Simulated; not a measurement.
## ZrO2: response to strain

Take ZrO2 (space group Pca2_1, No. 29; a = 5.257 Å, b = 5.050 Å, c = 5.071 Å) as the base. Axes: x, y, z lie along a, b, c of the conventional cell.

Strains are applied to the cell and any free atomic positions relax; under biaxial strain the out-of-plane vector relaxes too; under stress the whole cell relaxes.

The values are results of PBEsol, no spin-orbit coupling, earlier PAW set, not measurements.

```json
[
 {"change": "base", "gap character": "indirect, Γ → Y", "smallest direct gap": "3.98 eV", "band gap": "3.87 eV", "volume per atom": "11.22 Å³"},
 {"change": "biaxial strain +2.07 %, plane normal [001], relaxed out of plane", "gap character": "indirect, Γ → k = (0.400, 0.200, 0.400) in the run's primitive reciprocal basis", "smallest direct gap": "4.01 eV", "band gap": "3.86 eV", "volume per atom": "11.54 Å³"},
 {"change": "isotropic strain −2.96 %", "gap character": "direct at Y", "smallest direct gap": "–", "band gap": "3.99 eV", "volume per atom": "10.25 Å³"},
 {"change": "isotropic strain +1.39 %", "gap character": "indirect, Γ → k = (0.200, 0.400, 0.400) in the run's primitive reciprocal basis", "smallest direct gap": "3.98 eV", "band gap": "3.80 eV", "volume per atom": "11.69 Å³"},
 {"change": "isotropic strain +1.68 %", "gap character": "indirect, Γ → k = (0.200, 0.400, 0.400) in the run's primitive reciprocal basis", "smallest direct gap": "3.98 eV", "band gap": "3.80 eV", "volume per atom": "11.79 Å³"},
 {"change": "uniaxial strain ε_zz = +0.80 %", "gap character": "indirect, Γ → k = (0.200, 0.400, 0.400) in the run's primitive reciprocal basis", "smallest direct gap": "3.95 eV", "band gap": "3.84 eV", "volume per atom": "11.31 Å³"},
 {"change": "uniaxial stress, 3 GPa compression along x", "gap character": "indirect, Γ → k = (0.200, 0.400, 0.400) in the run's primitive reciprocal basis", "smallest direct gap": "3.98 eV", "band gap": "3.85 eV", "volume per atom": "11.17 Å³"}
]
```

Beyond what the load breaks, stability against distortions was not tested. This is not the structure that ZrO2 has at room temperature and ambient pressure.
